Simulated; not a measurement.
BaCd2P2 (P-3m1, No. 164, 5 atoms in the cell; start mp-8279)

These are LDA (plane waves, PAW) values and carry that method's errors.

Numerical settings: plane-wave cutoff 520 eV, 12×12×6 k mesh (along the axes of the cell as run), Fermi–Dirac smearing 0.01 eV, scalar-relativistic PAW data made under PBE.

Cell (relaxed with PBEsol):

```
BaCd2P2
1.0
    4.36801     0.00000     0.00000
   -2.18401     3.78281     0.00000
    0.00000     0.00000     7.46771
Ba Cd P
1 2 2
Cartesian
  0.00000   0.00000   0.00000
  2.18401   1.26094   2.75279
  0.00000   2.52187   4.71492
  2.18401   1.26094   5.48734
  0.00000   2.52187   1.98037
```

* **band gap**: 0.66 eV
* **smallest direct gap on the k points sampled**: 0.74 eV

Note: cell and atoms aren't relaxed at this level (largest force component 0.09 eV/Å, pressure -2.0 GPa).

Spin–orbit coupling is not included.

Computing time: very roughly 50 core-seconds.

A start named mp-… is a Materials Project structure, which need not be a measured phase.
